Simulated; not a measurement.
Consider Zn vacancy in ZnF2 (P4_2/mnm), charge state -2. The step: a nearby Zn atom hops onto the vacant site; the atom moves 3.01 Å along (0.00, 0.00, -0.95) of the unit cell; the moving atom starts with neighbours 2 F at 1.96, 2 F at 2.11, 2 F at 2.13 Å and ends with 2 F at 1.96, 2 F at 2.11, 2 F at 2.13 Å. DFT values are from the program (plane-wave PAW, 420 eV unless said) in a cell of 72 host sites, spin-restricted, static, with no finite-size correction. The charge state is imposed; whether it is stable for some Fermi level was not computed. Forms of the defect that were not tried may lie lower. For the PBE band: the saddle point's order was not checked, and it lies on a symmetry element of the cell, where a band can be held.

| Level | Forward barrier (eV) | Cost of the band or of the saddle's single point |
|---|---|---|
| CHGNet universal potential (has no charge state), its own band | 0.88 | - |
| PBE, the Γ point alone, band relaxed | 0.89 | roughly 11 core-minutes |
| PBE, a 2×2×2 k-point mesh shifted by half a step, same geometries | 0.88 | about 4 core-minutes (a rough figure) |
| HSE06, Γ point alone, same geometries | ___ | very roughly 5 core-minutes |

**Question.** Complete the blanks.

**Answer.** 
- HSE06, Γ point alone, same geometries, Forward barrier (eV): 0.91

The program is an electronic-structure code.
